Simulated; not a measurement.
A working input for Lu2CdO4 (Fd-3m, 14 atoms in the cell) (DFT, PBE, plane waves, default PAW files):

Input:
```yaml
# Lu2CdO4
crystal:
  lattice:
    - [0.000000, 4.511201, 4.511201]
    - [4.511201, 0.000000, 4.511201]
    - [4.511201, 4.511201, 0.000000]
  atoms:
    - { symbol: Lu, position: [0.125000, 0.125000, 0.125000] }
    - { symbol: Lu, position: [0.625000, 0.125000, 0.125000] }
    - { symbol: Lu, position: [0.125000, 0.625000, 0.125000] }
    - { symbol: Lu, position: [0.125000, 0.125000, 0.625000] }
    - { symbol: Cd, position: [0.750000, 0.750000, 0.750000] }
    - { symbol: Cd, position: [0.500000, 0.500000, 0.500000] }
    - { symbol: O, position: [0.362600, 0.362600, 0.362600] }
    - { symbol: O, position: [0.912200, 0.362600, 0.362600] }
    - { symbol: O, position: [0.362600, 0.912200, 0.362600] }
    - { symbol: O, position: [0.362600, 0.362600, 0.912200] }
    - { symbol: O, position: [0.887400, 0.887400, 0.887400] }
    - { symbol: O, position: [0.337800, 0.887400, 0.887400] }
    - { symbol: O, position: [0.887400, 0.337800, 0.887400] }
    - { symbol: O, position: [0.887400, 0.887400, 0.337800] }
kpoints:
  mp_grid: { grid: [4, 4, 4] }
hamiltonian:
  xc: pbe
  pseudopotentials: { kind: paw }
scf:
  occupations: { method: fermi_dirac, width: 0.0073 Ry }
output:
  forces: true
  eigenvalues: true
  stress: true
```

The run converged in 8 iterations: free energy E − TS (on the zero of these files) -79995.3926 eV; gap on the k-point mesh 2.24 eV; pressure 23.94 GPa; largest force (vector length) 0.587 eV/Å. Each of these slips is then made, one at a time:

(1)
```diff
-  atoms:
+ atoms:
```

(2)
```diff
+  max_iter: 2
```

(3)
fractional positions typed under position_ang

Question: Predict the outcome of each change.

Answer: 
(1) Broken indentation. The program stopped before any SCF iteration.
```
Error: YAML parse error: error: line 3 column 3: crystal: missing field `atoms` (a structure is typed as `lattice` and `atoms`, a molecule's as `atoms` in Å alone, or read from a run's directory, `checkpoint`)
 --> <input>:3:3
  |
1 | # Lu2CdO4
2 | crystal:
3 |   lattice:
  |   ^ crystal: missing field `atoms` (a structure is typed as `lattice` and [...]
```

(2) An iteration limit that is too low. The run ended unconverged after 2 iterations.
```
did not converge after 2 iterations: dr2 = 5.62e-3 (threshold 1.00e-7), under the density mixer `msr1`, which `scf.mixing.algorithm: auto` chose by the deck's other keys (type `scf.mixing.algorithm: msr1` to keep it); raise `scf.max_iter`, which need not help a stalled SCF, or adjust the mixing (`scf.mixing`) or, under a smearing, its width (`scf.o [...]
```

(3) Fractional and Cartesian coordinates mixed up. The program stopped before any SCF iteration.
```
SCF: the overlap matrix is not positive definite, so this SCF or pass stopped before solving anything: energies and bands computed with it would not be physical. With PAW pseudopotential files every eigenvalue of that matrix must be above 0; at 13 of 13 k-points the lowest is not, and the worst, at k-point 11 (counted from zero), is -7.0e-1 (as com [...]
```

The starting cell was generated: these elements placed on a structure prototype, without a prior relaxation; it need not be a known phase or ordering of this composition. Spin-orbit coupling is off. In the base run, with a pressure of about 24 GPa the cell is away from its equilibrium volume at this level. The program's pressure includes its estimate of the finite-basis (Pulay) stress.

Left out of this page: 4 runs of the series outside the window shown, repeating another row's setting, or not comparable.
